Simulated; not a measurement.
## PBE against PBEsol: TiN, uniaxial strain ε_xx = +3.85 %

The reference is TiN in the rock salt structure (space group Fm-3m, No. 225; a = 4.2474 Å; relaxed with 0.1 eV smearing). Axes: x, y, z lie along the cube axes.

(Cell as relaxed with PBE.)

Levels (PAW, earlier PAW set): PBE (420 eV, no SOC); PBEsol (420 eV, without spin-orbit coupling).

Each level relaxes its own structure.

| base | PBE | PBEsol |
|---|---|---|
| volume per atom | 9.58 Å³ | 9.29 Å³ |
| lattice parameter a | 4.247 Å | 4.204 Å |
| band gap | zero | zero |

The change: the cell is stretched by 3.85 % along x with no lateral relaxation, atoms relaxed at fixed cell.

```json
[
 {"quantity": "energy relative to the base (free energy F)", "PBE": "+22 meV/atom", "PBEsol": "(withheld)"},
 {"quantity": "stress (xx, yy, zz, yz, xz, xy; compression positive)", "PBE": "(-17.6, -4.4, -4.4, 0.0, 0.0, 0.0) GPa", "PBEsol": "(withheld)"}
]
```

Q: Given the PBE results, estimate those of PBEsol.

A: 
- energy relative to the base (free energy F), PBEsol: +24 meV/atom
- stress (xx, yy, zz, yz, xz, xy; compression positive), PBEsol: (-19.7, -4.5, -4.5, 0.0, 0.0, 0.0) GPa

PBE's energy relative to the base lies 1.8 meV/atom below PBEsol's. Neither level is exact; PBEsol is the comparison here, not a measurement.

Stability against distortions was not tested. All final runs are without spin polarisation. An odd electron count without spin: TiN.
